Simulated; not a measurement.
The reference is Pt in the fcc (Cu type) structure (space group Fm-3m, No. 225; a = 3.9418 Å; relaxed with 0.1 eV smearing). Axes: x, y, z lie along the cube axes.

The values are results of r2SCAN, PAW, 500 eV (spin-orbit coupling left out), not measurements.

Strains are applied to the cell and any free atomic positions relax.

One change was made to it. Results:

| quantity | base | after |
|---|---|---|
| shortest interatomic distance | 2.787 Å | 2.740 Å |
| energy relative to the base (free energy F) | 0 meV/atom | +4.1 meV/atom |
| band gap | zero | zero |
| pressure (mean of the normal stresses, compression positive) | 0.0 GPa | 0.3 GPa |

**Question.** Which of these changes matches the shifts?
A) tensor shear ε_xy = +2.00 %
B) tensor shear ε_xy = +0.86 %
C) tensor shear ε_xy = +1.71 %

**Answer.** C, tensor shear ε_xy = +1.71 %. For comparison, the energy relative to the base in the other runs: tensor shear ε_xy = +2.00 % gives +5.6 meV/atom; tensor shear ε_xy = +0.86 % gives +1.0 meV/atom.

No phonon test of stability was made. The final runs are not spin-polarised.
